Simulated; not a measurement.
Start from PbO (space group P4/nmm, No. 129; a = 4.034 Å, c = 4.994 Å; layered, stacked along the Cartesian z axis). Axes: x, y, z lie along a, b, c of the conventional cell.

Computed with PBE-D3(BJ), PAW, 420 eV (spin-orbit coupling left out).

The change: uniaxial strain ε_xx = +0.60 %, all other strain components held at zero, atoms relaxed at fixed cell.

Question: Predict the stress tensor and what it implies for the stiffness.

Answer: Stress of the strained cell less that of the base (GPa, compression positive):
```
  -0.38    0.00    0.00
   0.00   -0.38    0.00
   0.00    0.00   -0.10
```

Then −Δσ_ii/ε with ε = 0.0060 gives relaxed-ion elastic constants: C11 ≈ 64 GPa and C12 ≈ 64 GPa.

Whether these cells are dynamically stable was not tested. The program warned that a D3 coordination switch lies within reach, so dispersion energies are less smooth here.
